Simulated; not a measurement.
# MoS2: response to strain

The reference is MoS2 in the 3R-MoS2 type structure (space group R3m, No. 160; layered, stacked along the Cartesian z axis).

```xyz
3
Lattice="1.5579 0.8994 5.7859 -1.5579 0.8994 5.7859 0.0000 -1.7989 5.7859" Properties=species:S:1:pos:R:3 pbc="T T T"
Mo     0.0000     0.0000     0.0007
S      0.0000     0.0000    13.1304
S      0.0000     0.0000    10.0118
```

Cartesian axes are those of the cell as printed.

Strains are applied to the cell and any free atomic positions relax; under biaxial strain the out-of-plane vector relaxes too; under stress the whole cell relaxes.

All numbers come from PBEsol-D3(BJ) (PAW; 420 eV plane waves; without spin-orbit coupling), earlier PAW set.

Notes on the quantities. pressure: mean of the normal stresses, compression positive.

| case | smallest direct gap | hole mass | gap character | pressure |
|---|---|---|---|---|
| base | 1.87 eV | 1.1 mₑ along k, 0.46 mₑ across (at T) | indirect, T → Γ–S₀ (56 % along) | 0.00 GPa |
| biaxial strain −4.68 %, plane normal [001], relaxed out of plane | 1.72 eV | 0.79 mₑ along k, 1.0 mₑ across (at T) | – | 11.27 GPa |
| biaxial strain −3.39 %, plane normal [001], relaxed out of plane | 1.87 eV | 0.85 mₑ along k, 0.79 mₑ across (at T) | – | 7.80 GPa |
| isotropic strain +4.45 % | 1.42 eV | 1.2 mₑ along k, 0.49 mₑ across (at T) | indirect, T → k = (0.167, -1/2, -0.167) in the run's primitive reciprocal basis | -8.95 GPa |
| uniaxial strain ε_xx = +1.05 % | 1.81 eV | 0.42 mₑ along x, 0.47 mₑ along y, 1.2 mₑ along z (at T) | indirect, A → Γ–C (56 % along) | -1.17 GPa |
| uniaxial strain ε_yy = +5.69 % | 1.51 eV | 0.52 mₑ along x, 0.30 mₑ along y, 1.5 mₑ along z (at T) | indirect, A → M₂–D (80 % along) | -5.51 GPa |
| uniaxial strain ε_zz = −0.23 % | 1.87 eV | 1.2 mₑ along k, 0.45 mₑ across (at T) | indirect, T → Γ–S₀ (56 % along) | 0.10 GPa |
| uniaxial strain ε_zz = −0.20 % | 1.87 eV | 1.2 mₑ along k, 0.45 mₑ across (at T) | indirect, T → Γ–S₀ (56 % along) | 0.09 GPa |
| uniaxial strain ε_zz = +5.87 % | 1.90 eV | 0.87 mₑ along k, 0.77 mₑ across (at T) | indirect, T → Γ–S₀ (56 % along) | -1.60 GPa |
| uniaxial stress, 3 GPa tension along x | 1.80 eV | 0.40 mₑ along x, 0.47 mₑ along y, 1.2 mₑ along z (at T) | indirect, A → Γ–C (56 % along) | – |

Effective masses come from finite differences of ±0.01 Å⁻¹. Along k means along the line from Γ to the band edge. Stability under load was not tested beyond the relaxation. Labels under gap character are those of the standard path for the cell's own space group. Under hole mass, T is the reference's label; in the cells strained or stressed along x or y the same point is called A.
